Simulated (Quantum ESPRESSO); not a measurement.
```
CELL_PARAMETERS angstrom
      4.59808     0.00000     0.00000
      0.00000     4.59808     0.00000
      0.00000     0.00000    20.89709
ATOMIC_POSITIONS crystal
  Cs 0.00000 0.00000 0.44499
  Ca 0.50000 0.50000 0.33498
  H  0.50000 0.00000 0.33498
  H  0.00000 0.50000 0.33498
  H  0.50000 0.50000 0.44499
  Cs 0.00000 0.00000 0.66502
  Ca 0.50000 0.50000 0.55501
  H  0.50000 0.00000 0.55501
  H  0.00000 0.50000 0.55501
  H  0.50000 0.50000 0.66502
```

Method: LDA (PW92), PseudoDojo standard norm-conserving (LDA) pseudopotentials (plane waves; Quantum ESPRESSO 7.5).

The set-up and first iterations of a Quantum ESPRESSO log for the (001) slab of CsCaH3 (cut from a parent of space group no. 221; 10 atoms in the cell):

```
     G-vector sticks info
     --------------------
     sticks:   dense  smooth     PW     G-vecs:    dense   smooth      PW
     Sum        1085    1085    293               121749   121749   17645

     bravais-lattice index     =            6
     lattice parameter (alat)  =       8.6891  a.u.
     unit-cell volume          =    2981.5099 (a.u.)^3
     number of atoms/cell      =           10
     number of atomic types    =            3
     number of electrons       =        44.00
     number of Kohn-Sham states=           26
     kinetic-energy cutoff     =      45.0000  Ry
     charge density cutoff     =     180.0000  Ry
     scf convergence threshold =      1.0E-10
     mixing beta               =       0.4000
     number of iterations used =            8  local-TF  mixing
     Exchange-correlation= SLA  PW   NOGX NOGC
                           (   1   4   0   0   0   0   0)

     crystal axes: (cart. coord. in units of alat)
   [... lines left out ...]
         1        Cs     tau(   1) = (   0.0000000   0.0000000   2.0223634  )
         2        Ca     tau(   2) = (   0.5000000   0.5000000   1.5223740  )
         3        H      tau(   3) = (   0.5000000   0.0000000   1.5223740  )
         4        H      tau(   4) = (   0.0000000   0.5000000   1.5223740  )
         5        H      tau(   5) = (   0.5000000   0.5000000   2.0223634  )
         6        Cs     tau(   6) = (   0.0000000   0.0000000   3.0223651  )
         7        Ca     tau(   7) = (   0.5000000   0.5000000   2.5223756  )
         8        H      tau(   8) = (   0.5000000   0.0000000   2.5223756  )
         9        H      tau(   9) = (   0.0000000   0.5000000   2.5223756  )
        10        H      tau(  10) = (   0.5000000   0.5000000   3.0223651  )

     number of k points=     3  Fermi-Dirac smearing, width (Ry)=  0.0037
                       cart. coord. in units 2pi/alat
        k(    1) = (   0.0000000   0.0000000   0.0000000), wk =   0.2222222
        k(    2) = (   0.0000000   0.3333333   0.0000000), wk =   0.8888889
        k(    3) = (   0.3333333   0.3333333   0.0000000), wk =   0.8888889

     Dense  grid:   121749 G-vectors     FFT dimensions: (  40,  40, 180)

     Initial potential from superposition of free atoms

     starting charge      43.9295, renormalised to      44.0000

     negative rho (up, down):  1.969E-04 0.000E+00
     Self-consistent Calculation

     iteration #  1     ecut=    45.00 Ry     beta= 0.40

     negative rho (up, down):  1.636E-08 0.000E+00

     total energy              =    -255.65319230 Ry
     estimated scf accuracy    <       0.78108318 Ry

     iteration #  2     ecut=    45.00 Ry     beta= 0.40

     total energy              =    -255.52034472 Ry
     estimated scf accuracy    <       0.41401236 Ry

     iteration #  3     ecut=    45.00 Ry     beta= 0.40

     total energy              =    -255.57527055 Ry
     estimated scf accuracy    <       0.09234627 Ry
```

Question: How does the run end?

Answer: The run converged in 26 iterations. Convergence of the loop says nothing yet on basis, mesh or lower states. Warnings to mind: c_bands:  1 eigenvalues not converged. It ends on: free energy E − TS -3477.0714 eV; top of the valence band (on the code's own zero) -0.97 eV; gap on the k-point mesh 3.15 eV; pressure averaged over the cell with its vacuum -1.79 GPa; largest force (vector length) 0.441 eV/Å. The log goes on:

```
   [... 21 blocks of this kind left out ...]

     iteration # 25     ecut=    45.00 Ry     beta= 0.40

     total energy              =    -255.56003457 Ry
     estimated scf accuracy    <          1.7E-10 Ry

     iteration # 26     ecut=    45.00 Ry     beta= 0.40
     End of self-consistent calculation

     the Fermi energy is     0.6487 ev

!    total energy              =    -255.56003457 Ry
     estimated scf accuracy    <          4.8E-11 Ry
     smearing contrib. (-TS)   =      -0.00000000 Ry
     internal energy E=F+TS    =    -255.56003457 Ry

     convergence has been achieved in  26 iterations

     Forces acting on atoms (cartesian axes, Ry/au):

     atom    1 type  1   force =     0.00000000    0.00000000   -0.00450354
     atom    2 type  2   force =     0.00000000    0.00000000    0.01717037
     atom    3 type  3   force =     0.00000000    0.00000000    0.00081795
     atom    4 type  3   force =     0.00000000    0.00000000    0.00081795
     atom    5 type  3   force =     0.00000000    0.00000000   -0.00563613
     atom    6 type  1   force =     0.00000000    0.00000000   -0.00722870
     atom    7 type  2   force =     0.00000000    0.00000000    0.00264220
   [... lines left out ...]
     atom   10 type  3   force =     0.00000000    0.00000000   -0.00551041

     Total force =     0.020948     Total SCF correction =     0.000010

          total   stress  (Ry/bohr**3)                   (kbar)     P=      -17.90
  -0.00013353   0.00000000   0.00000000          -19.64        0.00        0.00
   0.00000000  -0.00013353   0.00000000            0.00      -19.64        0.00
   0.00000000   0.00000000  -0.00009804            0.00        0.00      -14.42

   JOB DONE.
```

For comparison: a first run was changed to give this one (ecutwfc: 75 Ry → 45 Ry), and from it to this one the free energy rises by 31.0 meV/atom, the largest force hardly changes (0.446 to 0.441 eV/Å) and the gap on the mesh hardly changes (3.156 to 3.153 eV).

The starting cell comes from a database of computed structures (which also holds hypothetical and non-ambient phases and stackings), without a prior relaxation at this level. The slab is cut from that crystal, and its faces are unrelaxed. Its lattice was rescaled by up to half a per cent. The two faces of this cut differ, and no dipole correction was used.

The run was DFT, LDA (PW92), plane waves, PseudoDojo standard norm-conserving (LDA) pseudopotentials. Main settings of its input:

```
setting                                   value
-----------  ----------------------------------
ecutwfc                                   45 Ry
occupations                            smearing
smearing                                     fd
degauss                            0.0036749 Ry
mixing_mode                            local-TF
potentials   {Cs: Cs.upf, Ca: Ca.upf, H: H.upf}
K_POINTS                  automatic 3 3 1 0 0 0
conv_thr                               1e-10 Ry
mixing_beta                                 0.4
```
